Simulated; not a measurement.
Consider the following.

Host crystal: rock-salt TiN, a metal or without a clear band gap (PBE).

End structure of Mg on the 1x1 (100) surface of rock-salt TiN (cut with top plane N + Ti), one in a 2x1 cell, started at the site 'top N':

```xyz
17
Lattice="6.0060 0.0000 0.0000 0.0000 3.0030 0.0000 0.0000 0.0000 25.5000" Properties=species:S:1:pos:R:3 pbc="T T T"
N      0.0000     0.0000     9.5196
N      3.0030     0.0000     9.5196
Ti     1.5015     1.5015     9.6874
Ti     4.5045     1.5015     9.6874
N      1.5015     1.5015    11.6639
N      4.5045     1.5015    11.6639
Ti     0.0000     0.0000    11.7209
Ti     3.0030     0.0000    11.7209
N      0.0013     0.0000    13.8432
N      3.0017     0.0000    13.8432
Ti     1.5015     1.5015    13.8239
Ti     4.5045     1.5015    13.7734
N      1.5015     1.5015    15.9524
N      4.5045     1.5015    15.9740
Ti    -0.0370     0.0000    15.8537
Ti     3.0400     0.0000    15.8537
Mg     1.5015     1.5015    18.1448
```

Slab: 17 atoms, 6.5 Å thick at the start under the adsorbate (thin: gaps and levels are the slab's own); k 5x10x1, smearing 0.1 eV, dipole-corrected; 8 atoms held, the rest relaxed; start symmetry kept, larger cells not searched; no spin, no spin-orbit, no U, no dispersion correction. At the end it is bonded to N + 4 Ti. In PBE it is, or lies within 0.03 eV of, the lowest of the starts that converged.

A negative adsorption energy means that the adsorbate is more stable on the surface than in its reference.

### Question
Predict the adsorption energy against an atom of hcp Mg from PBE.

### Answer
0.31 eV

### Question
Estimate the work function of the top face that PBE returns for this input.

### Answer
3.57 eV

### Question
Give the change of the work function at the level PBE.

### Answer
0.75 eV

### Question
Predict the change of the step from the bottom to the top vacuum level, against the clean slab from PBE.

### Answer
0.70 eV
